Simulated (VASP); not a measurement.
## InSb: stress against strain

InSb (zinc blende, F-43m, 33.567 Å³/atom and stress up to 0.07 GPa in the relaxed cell, cube axes along x, y and z) under a strain ε along a cube axis (axis z), the other axes held. LDA in VASP (plane waves, PAW), 480 eV, 8×8×8 Γ-centred mesh, Methfessel-Paxton smearing 0.10 eV; ions are relaxed, or left where forces stay under 0.02 eV/Å, within the symmetry of each cell. Stress is positive for a compressed cell.

Here s stands for strain and y for stress zz.

| strain (%) | stress zz (GPa) |
|---|---|
| -1.50 | 1.08 |
| -1.00 | 0.74 |
| -0.50 | 0.40 |
| 0.00 | 0.07 |
| 0.50 | -0.26 |
| 1.00 | -0.58 |
| 1.50 | -0.90 |
| 3.00 | ? |

**Question.** Using a straight line, estimate the missing y at s = 3.00 from the other rows, showing the fit.

**Answer.** Means: s 0, y 0.079. About the means, the sum of products is -4.6200 and the sum of squares of s is 7.0000; the slope is their ratio. Least squares gives y = 0.079 - 0.6600·s. Residuals (row less fit): 0.011, 0.001, -0.009, -0.009, -0.009, 0.001, 0.011; standard error 0.010 (degrees of freedom: 5). The slope gives the elastic constant C11 = 66.0 ± 0.4 GPa (± standard error of the fit, which holds the terms cut off). At the withheld row, y = 0.079 - 0.6600 × 3.0 = -1.901 GPa. The calculation gives -1.85 GPa, 0.051 GPa above the prediction (1.7 % of the range of y in the table). The row lies outside the fitted rows, so this is an extrapolation. From the scatter of the fitted rows alone, a prediction at this place has a standard error of 0.015 GPa, so the miss is 3.4 times that.

A polynomial of degree 2 through the 12 other runs of the series gives -1.84 there, so most of the miss is curvature that the fit leaves out. This level leaves no gap over 0.05 eV at strain -0.50, 0.00, 0.50, 1.00, 1.50, 3.00 %. Spin-orbit coupling is left out, which can shift these values for the heavy elements here. Rows are the converged runs of the series near zero and its far end, less any whose ions stayed unrelaxed beside relaxed ones; series whose fitted rows scatter by over a few per cent of the range, as at a crossing or softening among them, aren't shown in this form. Most that stay on the fit to the last digits aren't either.
